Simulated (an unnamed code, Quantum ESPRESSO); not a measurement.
Code comparison for KAuF₃ (Pm-3m, 5 atoms in the cell)

Self-consistent single point.

```yaml
crystal:
  lattice:
    - [4.48440, 0.00000, 0.00000]
    - [0.00000, 4.48440, 0.00000]
    - [0.00000, 0.00000, 4.48440]
  atoms:
    - { symbol: K, position: [0.50000, 0.50000, 0.50000] }
    - { symbol: Au, position: [0.00000, 0.00000, 0.00000] }
    - { symbol: F, position: [0.50000, 0.00000, 0.00000] }
    - { symbol: F, position: [0.00000, 0.50000, 0.00000] }
    - { symbol: F, position: [0.00000, 0.00000, 0.50000] }
```

Shared settings, as the unnamed code writes them: kpoints.mp_grid.grid = 5 5 5; magnetization.spin_orbit = true; scf.occupations.method = fermi_dirac; scf.occupations.width = 0.0073 Ry. Potentials and cutoffs stand in the table.

```tsv
code	model	pressure (GPa)	cutoff
unnamed code	LDA (PW92) with spin-orbit coupling, PAW files made with PBE	-7.00	30.9 Ry
Quantum ESPRESSO	LDA (PZ), spin-orbit coupling, PseudoDojo fully relativistic norm-conserving (PBE) pseudopotentials	-6.40	85 Ry
```

The spread over the programs that give each value: pressure within 0.60 GPa.

The unnamed code's pressure is given at a fixed set of plane waves, as the other plane-wave codes print theirs; with its correction for the finite basis it is -6.57 GPa (the shift of 0.43 GPa shows how far the cutoff is from converged). The same LDA comes in different parametrisations, which differ slightly.

The starting cell comes from a database of computed structures (which also holds hypothetical and non-ambient phases and stackings), without a prior relaxation at this level.

Left out of this page: Elk and FLEUR (not drawn, or without a comparable value).

Keys are those of the unnamed code.
